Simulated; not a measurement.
Substrate model: Si(100) 2x1 dimer surface, one row of 4 dimers, 5 layers, bottom layer H-capped and fixed, every top atom capped by H; cell 7.7 x 15.3 Å; two neighbouring H replaced by OH; about 5 Å thick over the host's atoms, 24 atoms held; the lower dihydride is canted and the layers over it are shifted sideways by a few tenths of an Å, alike in all states. Level of theory: PBE-D3(BJ) (plane waves to 420 eV, PAW). k mesh 2 x 1 x 1. The slab states were run without spin polarisation. A thicker slab, a larger cell or a denser mesh can move such energies by a tenth of an eV or more. All energies are electronic energies at 0 K, without vibrations. Each state was relaxed from one prepared geometry.

End state of this step: the surface fragment of SiHCl3 exchanges a second ligand with a neighbouring O-H group. Atoms near the product:

| atom | x (Å) | y (Å) | z (Å) |
|---|---|---|---|
| Si(32) | 1.680 | 8.316 | 7.484 |
| Si(36) | 1.030 | 10.270 | 6.386 |
| H(60) | 1.162 | 12.166 | 9.021 |
| H(61) | -3.065 | 12.162 | 9.026 |
| O(62) | -3.491 | 8.225 | 9.210 |
| O(64) | 1.497 | 8.335 | 9.193 |
| H(65) | 0.103 | 9.331 | 9.688 |
| Si(a0) | 2.842 | 8.169 | 10.166 |
| Cl(a2) | -0.900 | 10.169 | 9.858 |
| Cl(a3) | 2.751 | 6.355 | 11.118 |
| H(a4) | 2.850 | 9.237 | 11.185 |

**Question.** What energy does it take to move HCl into the gas, one a cell, with the surface relaxed behind it, and what are its closest contacts before it leaves?

**Answer.** 0.35 eV. Its closest contacts to the rest of the cell: H(65)...O(64) 1.78 Å, H(65)...Si(32) 2.89 Å, Cl(a2)...H(60) 2.99 Å.
